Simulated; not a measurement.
## Several settings converged on PbTiO3 (P4mm, 5 atoms in the cell)

```
CELL_PARAMETERS angstrom
      3.88830     0.00000     0.00000
      0.00000     3.88830     0.00000
      0.00000     0.00000     4.13755
ATOMIC_POSITIONS crystal
  Ti 0.50000 0.50000 0.53800
  Pb 0.00000 0.00000 0.00000
  O  0.50000 0.50000 0.11200
  O  0.00000 0.50000 0.61200
  O  0.50000 0.00000 0.61200
```

Base method: PBE (plane waves, PAW).

Base settings: basis.ecutwfc = 420 eV; kpoints.mp_grid.grid = 6 6 6; hamiltonian.xc = pbe; hamiltonian.pseudopotentials = {kind: paw} (the program's default PAW files); scf.occupations.method = fermi_dirac; scf.occupations.width = 0.02 eV.

Core times come from one kind of shared machine, to one figure; runs under 30 s give none.

**Zone-centre phonons against the cutoff**

In this ladder: scf.occupations.method = fixed; scf.occupations.width = default; phonons.method = dfpt; phonons.dielectric = true; phonons.rigid_motions = translations.

The mesh stays at the base's, so the ladder's end is converged at best in this setting alone.

Frequencies are those of the unrelaxed cell, without the LO-TO term of polar crystals.

Only quantities that move along the ladder and can be compared are tabulated.

ε∞ and Born charges come from denser meshes that the program picks itself.

```tsv
basis.ecutwfc	highest zone-centre frequency (cm⁻¹)	lowest optical frequency (cm⁻¹)	largest Born charge (mean of the diagonal) (e)	mean ε∞	core time / last (rough)
210 eV	788.2	54.9	6.004	7.080	0.4
250 eV	764.9	94.5	5.924	7.103	0.4
295 eV	695.4	91.4	5.925	7.077	0.4
420 eV	674.5	94.7	5.883	7.072	0.6
630 eV	673.6	94.6	5.884	7.073	1
```

Coarsest basis.ecutwfc that holds the mean ε∞ within 0.01 of the last step, with all finer ones: 295 eV, at about 0.4 of the last step's time; the step before is off by 0.030.

Coarsest basis.ecutwfc that holds the lowest optical frequency within 10 cm⁻¹ of the last step, with all finer ones: 250 eV, at about 0.4 of the last step's time; the step before is off by 40 cm⁻¹.

Coarsest basis.ecutwfc that holds the highest zone-centre frequency within 10 cm⁻¹ of the last step, with all finer ones: 420 eV; the step before is off by 22 cm⁻¹.

**The force threshold of a relaxation**

On PbTiO₃ (P4mm, 5 atoms in the cell): one atom moved by 0.15 angstrom.

In this ladder: relax = atoms.

The mesh stays at the base's, so the ladder's end is converged at best in this setting alone.

Only quantities that move along the ladder and can be compared are tabulated.

| relax.f_tol | largest force left (eV/Å) | relaxation steps |
|---|---|---|
| 0.2 eV/Å | 0.0413 | 6 |
| 0.05 eV/Å | 0.0400 | 6 |
| 0.02 eV/Å | 0.0044 | 7 |
| 0.005 eV/Å | 0.0001 | 8 |
| 0.001 eV/Å | 0.0001 | 9 |

Coarsest relax.f_tol that holds the largest force left within 0.02 eV/Å of the last step, with all finer ones: 0.02 eV/Å; the step before is off by 0.040 eV/Å.

On the base run: the starting cell has typed, rounded lattice constants, without a prior relaxation at this level. Its lattice was rescaled by up to half a per cent. In the base run, with a pressure of about 7 GPa the cell is away from its equilibrium volume at this level.

Keys are those of the program.
